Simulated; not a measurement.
AlB2-type NbB2 was calculated with rVV10 (PAW).

Run with plane-wave cutoff 500 eV, no spin polarisation, scalar-relativistic PAW data made under PBE.

Computed at the level's own relaxed cell.

Problem. Estimate the equilibrium volume per atom, lattice parameter a and c axis length that the calculation returns.

Solution. 
- equilibrium volume per atom: 9.37 Å³/atom
- lattice parameter a: 3.111 Å
- c axis length: 3.355 Å

Static lattice: no zero-point or thermal effects.
